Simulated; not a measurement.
## A computed series for TiC: response to strain

Consider TiC in the rock salt structure (space group Fm-3m, No. 225; relaxed with 0.1 eV smearing).

```yaml
crystal:
  lattice:
    - [0.00000, 2.14668, 2.14668]
    - [2.14668, 0.00000, 2.14668]
    - [2.14668, 2.14668, 0.00000]
  atoms:
    - { symbol: C, position: [0.00000, 0.00000, 0.00000] }
    - { symbol: Ti, position: [0.50000, 0.50000, 0.50000] }
```

Cartesian axes are those of the cell as printed.

Strains are applied to the cell and any free atomic positions relax.

Calculations: PBEsol/PAW, scalar-relativistic without spin-orbit coupling.

Candidates:
(a) uniaxial strain ε_zz = −1.73 %
(b) uniaxial strain ε_zz = −0.92 %
(c) isotropic strain +1.33 %

Notes on the quantities. energy relative to the base: free energy F.

Q: Order them by energy relative to the base, highest first.

A: (c) isotropic strain +1.33 % (+13 meV/atom), (a) uniaxial strain ε_zz = −1.73 % (+5.5 meV/atom), (b) uniaxial strain ε_zz = −0.92 % (+1.5 meV/atom)

No phonon test of stability was made. All final runs are without spin polarisation.
